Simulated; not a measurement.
## CuI, response to strain

The reference is CuI in the zinc blende structure (space group F-43m, No. 216).

```
CELL_PARAMETERS angstrom
      0.00000     2.96966     2.96966
      2.96966     0.00000     2.96966
      2.96966     2.96966     0.00000
ATOMIC_POSITIONS crystal
  Cu 0.00000 0.00000 0.00000
  I  0.25000 0.25000 0.25000
```

Strains are applied to the cell and any free atomic positions relax.

Computed with PBEsol, no SOC.

Notes on the quantities. hole mass: degenerate bands, along [100].

```
case                      band gap   electron mass    pressure  volume per atom                   hole mass
------------------------  --------  --------------  ----------  ---------------  --------------------------
base                       1.17 eV  0.14 mₑ (at Γ)    0.0 kbar         26.19 Å³  0.20, 0.64, 0.64 mₑ (at Γ)
isotropic strain −3.00 %   1.45 eV  0.15 mₑ (at Γ)   57.2 kbar         23.90 Å³  0.20, 0.53, 0.53 mₑ (at Γ)
isotropic strain −2.50 %   1.40 eV  0.15 mₑ (at Γ)   45.7 kbar         24.27 Å³  0.20, 0.54, 0.54 mₑ (at Γ)
isotropic strain −2.00 %   1.35 eV  0.15 mₑ (at Γ)   35.0 kbar         24.65 Å³  0.20, 0.56, 0.56 mₑ (at Γ)
isotropic strain +0.50 %   1.13 eV  0.14 mₑ (at Γ)   -7.1 kbar         26.58 Å³  0.20, 0.66, 0.66 mₑ (at Γ)
isotropic strain +1.00 %   1.09 eV  0.14 mₑ (at Γ)  -13.6 kbar         26.98 Å³  0.20, 0.68, 0.68 mₑ (at Γ)
isotropic strain +1.50 %   1.05 eV  0.14 mₑ (at Γ)  -19.6 kbar         27.39 Å³  0.20, 0.70, 0.70 mₑ (at Γ)
isotropic strain +2.00 %   1.01 eV  0.14 mₑ (at Γ)  -25.1 kbar         27.79 Å³  0.20, 0.72, 0.72 mₑ (at Γ)
isotropic strain +2.50 %   0.98 eV  0.14 mₑ (at Γ)  -30.1 kbar         28.20 Å³  0.20, 0.74, 0.74 mₑ (at Γ)
isotropic strain +3.00 %   0.94 eV  0.14 mₑ (at Γ)  -34.7 kbar         28.62 Å³  0.19, 0.76, 0.76 mₑ (at Γ)
```

With I present, leaving out spin-orbit coupling can change the band edges. Effective masses come from finite differences of ±0.01 Å⁻¹. No phonon test of stability was made. The final runs are not spin-polarised.
